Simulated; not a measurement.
Si vacancy + Si vacancy + Pb interstitial (silicon host)

Computed with PBE, PAW (plane waves to 420 eV). The supercell holds 216 host sites (3×3×3 repeats of a cell of 8 atoms), with a 2×2×2 shifted k-point sampling for the final energies. Site at the start: a built cluster, 2.4 Å across. Energies of charged states are corrected for periodic images (point charge plus alignment at distant sites). Dielectric constants: PBE linear response of the host. Host gap at this level: 0.61 eV. Finite-size and sampling errors can reach tenths of an eV here. Levels are measured in PBE's own, too narrow, gap. Spin–orbit coupling is left out, which matters for these heavy elements. Each state is the lowest found from its start.

Formation energies E_f are given with the Fermi level at the valence-band maximum. Chemical conditions: host crystal and elements as references (Δμ(Si) = 0.00 eV, Δμ(Pb) = 0.00 eV; Pb taken from its element, since no compound that bounds it was computed at this level; only phases computed here count, gases as isolated molecules at 0 K). Reference phases: Pb: fcc Pb, Si: silicon.

The name describes the start; the neighbours show where the atoms ended.

Charges with a result: +1, 0, −1. Others weren't obtained, and one of them could lie lower, also by skipping a charge.

```
charge         moment (μB)  largest move off a lattice site (Å)  neighbours of the last Pb atom of the defect at the end (Å)  image correction with alignment (eV)  E_f, host crystal and elements as references (eV)  above the lowest spin state (eV)
------  ------------------  -----------------------------------  -----------------------------------------------------------  ------------------------------------  -------------------------------------------------  --------------------------------
+1†             fractional                                 0.10         Si 2.94, Si 2.94, Si 2.94, Si 2.94, Si 2.95, Si 2.95                                  0.06                                                  –                              0.00
0†              fractional                                 0.12         Si 2.93, Si 2.93, Si 2.93, Si 2.93, Si 2.93, Si 2.93                                  0.00                                               3.61                              0.00
0†      not spin-polarised                                 0.12         Si 2.92, Si 2.92, Si 2.93, Si 2.93, Si 2.93, Si 2.93                                  0.00                                               3.61                              0.00
−1†             fractional                                 0.11         Si 2.91, Si 2.91, Si 2.91, Si 2.91, Si 2.91, Si 2.91                                  0.09                                                  –                              0.00
```

† Not settled in this cell, so no level is given: charge +1: fractional moment, a level filled in part; charge 0: fractional moment, a level filled in part; charge −1: fractional moment, a level filled in part.

Starting moments that weren't kept: charge +1 began with 1 μB and ended with 0.5; charge 0 began with 2 μB and ended with 0.5.
